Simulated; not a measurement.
# NaI: biaxial strain −0.42 %, plane normal [111], relaxed out of plane

Base system: NaI in the rock salt structure (space group Fm-3m, No. 225; a = 6.528 Å). Axes: x, y, z lie along the cube axes.

Modification: biaxial strain −0.42 %, plane normal [111], relaxed out of plane (Cartesian); in-plane vectors clamped, the third vector and the atoms free.

Method: PBE, PAW, 420 eV (no spin-orbit coupling). k-mesh 9×9×9 (Γ-centred); smearing 0.05 eV (Fermi–Dirac).

```tsv
quantity	base	changed	shift
space group	Fm-3m (No. 225)	R-3m (No. 166)	–
shortest interatomic distance	3.264 Å	3.259 Å	-0.005 Å
energy relative to the base (free energy F)	0 meV/atom	+0.1 meV/atom	+0.1 meV/atom
pressure (mean of the normal stresses, compression positive)	0.01 GPa	0.08 GPa	+0.07 GPa
band gap	3.58 eV	3.58 eV	0.00 eV
gap character	direct at Γ	direct at Γ	–
electron mass	0.27 mₑ (at Γ)	0.27 mₑ (at Γ)	–
valence-band top at Γ (three highest levels, from the VBM)	0.00, 0.00, 0.00 eV	0.00, 0.00, -0.03 eV	–
valley order (the lowest conduction-band minima on the path, energy above the VBM, named in the base's zone)	Γ 3.58 eV; X along ⟨100⟩ 4.48 eV	Γ 3.58 eV; X along [010] 4.47 eV; L along [1-1-1] 5.07 eV	–
out-of-plane strain	–	+0.39 %	–
```

Cost of the whole job for the changed cell (relaxation, final SCF and bands): about 26 core-seconds (a rough figure).

With I present, leaving out spin-orbit coupling can change the band edges. Effective masses come from finite differences of ±0.01 Å⁻¹. No phonon test of stability was made. Labels are those of the standard path for the cell's own space group.
